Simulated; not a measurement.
An input (PBEsol, spin-orbit coupling left out):

Input:
```yaml
crystal:
  lattice:
    - [3.7773364047, 0, 0]
    - [0, 3.7773364047, 0]
    - [0, 0, 3.7587000894]
  atoms:
    - { symbol: N, position: [0, 0, 0] }
    - { symbol: Cu, position: [0.5, 0, 0] }
    - { symbol: Cu, position: [0, 0, 0.5] }
    - { symbol: Cu, position: [0, 0.5, 0] }
basis: { ecutwfc: 420, ecutrho_ratio: 4, xc_grid: 2, fft_grid_basis: typed }
kpoints: { mp_grid: { grid: [12, 12, 12] } }
hamiltonian:
  xc: pbesol
  dispersion: none
  pseudopotentials: { kind: paw }
scf: { occupations: { method: fermi_dirac, width: 0.05 } }
relax: { f_tol: 0.005, max_steps: 50, cell: { stress_tol: 0.01, fix: [a, b, gamma] } }
output: { forces: true, stress: true }
checkpoint: { write: state.ck, write_every: 1000 }
```

Task: Which symmetry and how many k-points will the program report, and about how many plane waves at Γ?

Result: Space group P4/mmm (ITA 123) with 16 operations, k-points 196 of 1728, and 1021 plane waves at Γ.

Task: And the final pressure?

Result: -0.68 GPa (compression positive).

The cells carry an imposed strain or load. No phonon test of stability was made. The final runs are not spin-polarised. The cell was made from Cu3N (space group Pm-3m, No. 221) by this change: biaxial strain +0.33 %, plane normal [001], relaxed out of plane.
